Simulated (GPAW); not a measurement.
## Convergence series on NaMnSe2 (P3m1, 4 atoms in the cell)

```yaml
crystal:
  lattice:
    - [4.02576, 0.00000, 0.00000]
    - [-2.01288, 3.48641, 0.00000]
    - [0.00000, 0.00000, 7.23414]
  atoms:
    - { symbol: Na, position: [0.00000, 0.00000, 0.77288] }
    - { symbol: Mn, position: [0.33333, 0.66667, 0.33438], spin: 4.0 }
    - { symbol: Se, position: [0.33333, 0.66667, 0.01712] }
    - { symbol: Se, position: [0.66667, 0.33333, 0.47652] }
```
(The spins are starting values, not results.)

Method: GPAW 25.7.0 with PBEsol, LCAO dzp, GPAW PAW datasets PBEsol (made by gpaw-setup).

The starting cell comes from a database of computed structures (which also holds hypothetical and non-ambient phases and stackings), without a prior relaxation at this level. With one magnetic atom in the cell only a parallel order is possible. Values carry the incompleteness of an atom-centred basis.

Held fixed: spinpol = true; mode = lcao; basis = dzp; xc = PBEsol; kpts = 7 7 3; mesh shift (steps) = 0 0 0; occupations.name = methfessel-paxton; occupations.width = 0.05 eV; occupations.order = 0; convergence.density = 1e-05 e/electron; symmetry.symmorphic = false; symmetry.tolerance = 0.0005; maxiter = 100.

ΔF is the free energy per atom less that of the last row (0.18 Å).

The series runs over h = 0.255 Å; 0.232 Å; 0.215 Å; 0.201 Å; 0.18 Å. GPAW rounds h to a whole number of grid points: 0.232 Å and 0.215 Å both give the 16 × 16 × 32 grid, so their equal results are no sign of convergence.

**Question.** From which setting on does the largest force stay within 0.01 eV/Å of the last one?

**Answer.** Only the last setting itself: the one before it still differs by 0.028 eV/Å, so the series does not show convergence to this tolerance.

```json
[
 {"h": "0.255 Å", "ΔF (meV/atom)": "229.8", "largest force (eV/Å)": "0.016", "size of the net moment (μB/atom)": "1.00", "iterations": "27"},
 {"h": "0.232 Å", "ΔF (meV/atom)": "44.1", "largest force (eV/Å)": "0.059", "size of the net moment (μB/atom)": "1.00", "iterations": "25"},
 {"h": "0.215 Å", "ΔF (meV/atom)": "44.1", "largest force (eV/Å)": "0.059", "size of the net moment (μB/atom)": "1.00", "iterations": "25"},
 {"h": "0.201 Å", "ΔF (meV/atom)": "37.7", "largest force (eV/Å)": "0.057", "size of the net moment (μB/atom)": "1.00", "iterations": "25"},
 {"h": "0.18 Å", "ΔF (meV/atom)": "0.00", "largest force (eV/Å)": "0.085", "size of the net moment (μB/atom)": "1.00", "iterations": "31"}
]
```

Left out of this page: 1 run of the series unsound by tests on forces, stress, charge or solver warnings.
